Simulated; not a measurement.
An input (PBE (PAW, no spin-orbit coupling), earlier PAW set):

Input:
```yaml
crystal:
  lattice:
    - [3.9665408979, 0, 0]
    - [0, 3.9665408979, 0]
    - [0, 0, 3.9665408979]
  atoms:
    - { symbol: Pb, position: [0, 0, 0] }
    - { symbol: Ti, position: [0.5, 0.5, 0.5] }
    - { symbol: O, position: [0, 0.5, 0.5] }
    - { symbol: O, position: [0.5, 0.5, 0] }
    - { symbol: O, position: [0.5, 0, 0.5] }
basis: { ecutwfc: 420, ecutrho_ratio: 4, xc_grid: 2, fft_grid_basis: typed }
kpoints: { mp_grid: { grid: [8, 8, 8] } }
hamiltonian:
  xc: pbe
  dispersion: none
  pseudopotentials: { paw: { folder: ./paw }, kind: paw }
scf: { occupations: { method: fermi_dirac, width: 0.05 }, convergence: { dr2_threshold: 0.0000000005 } }
output: { forces: true, stress: true }
checkpoint: { write: state.ck, write_every: 1000 }
```

### Question
Which symmetry and how many k-points will the program report, and about how many plane waves at Γ?

### Answer
Space group Pm-3m (ITA 221) with 48 operations, k-points 35 of 512, and 1213 plane waves at Γ.

Stability against distortions was not tested. The final runs are not spin-polarised. The cell is PbTiO$_{3}$ in the cubic perovskite structure (space group Pm-3m, No. 221). Many cubic perovskites are stable only at high temperature; tilts and polar distortions were not tested. This is not the structure that PbTiO3 has at room temperature and ambient pressure.
